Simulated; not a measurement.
Take MoSe2 in the 2H-MoS2 type structure (space group P6_3/mmc, No. 194; a = 3.228 Å, c = 12.347 Å; layered, stacked along the Cartesian z axis) as the base.

Perturbation: the layers are restacked (two layers a cell, second turned by 180° and shifted by a/√3 one way, start P6_3/mmc; a/√3 is a third of the long diagonal of a hexagonal layer's cell, and shifts in brackets are in units of the in-plane vectors) and relaxed.

Levels (PAW): PBEsol-D3(BJ) (420 eV, no SOC); r2SCAN (500 eV, spin-orbit coupling left out).

The restacked geometry is relaxed with PBEsol-D3(BJ) and stays in P6_3/mmc. Se atoms of neighbouring layers sit directly atop each other, a stacking higher in energy than the base that symmetry keeps from sliding away, and c grows to 13.58 Å. All values below are for this restacked crystal, not for the base.

| Item | Value |
|---|---|
| PBEsol-D3(BJ) band gap | 1.02 eV |
| PBEsol-D3(BJ) smallest direct gap | 1.70 eV |
| PBEsol-D3(BJ) width of the top valence band | 1.13 eV |
| PBEsol-D3(BJ) gap character | indirect, Γ → K–Γ (47 % along) |

How does going to r2SCAN change the band gap, smallest direct gap, width of the top valence band and gap character?

The band gap grows by 0.15 eV, from 1.02 eV to 1.17 eV; the smallest direct gap grows by 0.105 eV (1.70 eV → 1.80 eV); the width of the top valence band increases by 0.04 eV (1.13 eV → 1.17 eV); the gap character (in this cell's own zone, which can be folded) is still indirect, Γ → K–Γ (47 % along).

Single points use the geometry relaxed with PBEsol-D3(BJ). No phonon test of stability was made.
